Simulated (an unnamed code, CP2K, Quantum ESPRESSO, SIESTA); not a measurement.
Code comparison for CsPbCl3 (P1, 5 atoms in the cell)

Self-consistent single point, at a second geometry (atoms moved at random). First geometry:

```yaml
crystal:
  lattice:
    - [5.71098, 0.00000, 0.00000]
    - [0.00000, 5.71098, 0.00000]
    - [0.00000, 0.00000, 5.71098]
  atoms:
    - { symbol: Cs, position: [0.00000, 0.00000, 0.00000] }
    - { symbol: Pb, position: [0.50000, 0.50000, 0.50000] }
    - { symbol: Cl, position: [0.50000, 0.00000, 0.50000] }
    - { symbol: Cl, position: [0.00000, 0.50000, 0.50000] }
    - { symbol: Cl, position: [0.50000, 0.50000, 0.00000] }
```

Second geometry:
```
CsPbCl3
1.0
    5.71098     0.00000     0.00000
    0.00000     5.71098     0.00000
    0.00000     0.00000     5.71098
Cs Pb Cl
1 1 3
Direct
  0.99158   0.00284   0.01078
  0.50368   0.50025   0.49935
  0.50641   0.99240   0.49628
  0.99355   0.50881   0.50356
  0.50478   0.49571   0.99004
```

Shared settings, as the unnamed code writes them: kpoints.mp_grid.grid = 5 5 5; scf.occupations.method = fermi_dirac; scf.occupations.width = 0.02 eV. Potentials and cutoffs stand in the table.

```csv
code,model,ΔF from the first geometry (meV/atom),pressure (GPa),largest force (eV/Å),gap on the mesh (eV),cutoff
CP2K,"PBE, GPW, DZVP-MOLOPT-PBE-GTH basis, GTH-PBE potentials (POTENTIAL_UZH)",2.0,0.64,0.146,2.954,grid 500 Ry
Quantum ESPRESSO,"PBE, PseudoDojo standard norm-conserving (PBE) pseudopotentials",1.7,0.29,0.119,3.044,65 Ry
unnamed code,"PBE, default PAW files",1.7,0.33,0.116,3.039,420 eV
SIESTA,"GGA PBE, numerical atomic orbitals DZP, PseudoDojo PBE standard norm-conserving potentials (rewritten from UPF to PSML)",2.4,-0.63,0.164,3.039,grid 350 Ry
```

Size of the force on each atom (eV/Å): Sizes of forces hide their directions.

```
code                Cs1    Pb2    Cl3    Cl4    Cl5
----------------  -----  -----  -----  -----  -----
CP2K              0.022  0.146  0.098  0.118  0.117
Quantum ESPRESSO  0.015  0.119  0.088  0.106  0.104
unnamed           0.015  0.116  0.085  0.103  0.101
SIESTA            0.026  0.164  0.111  0.138  0.131
```

Gaps are read on the mesh.

On the unnamed code's run: spin-orbit coupling is off.

The spread over the programs that give each value: ΔF from the first geometry within 0.7 meV/atom; pressure within 1.27 GPa; largest force within 0.048 eV/Å; gap on the mesh within 0.090 eV.

CP2K and SIESTA use small atom-centred bases, whose incompleteness enters pressures, forces and empty levels differently from a plane-wave cutoff. The unnamed code's pressure is given at a fixed set of plane waves, as the other plane-wave codes print theirs.

The starting cell has typed, rounded lattice constants, without a prior relaxation at this level. Its lattice was rescaled by a random factor within 2.5 % of one. For this run, on top of that: atoms moved at random.

Keys are those of the unnamed code.
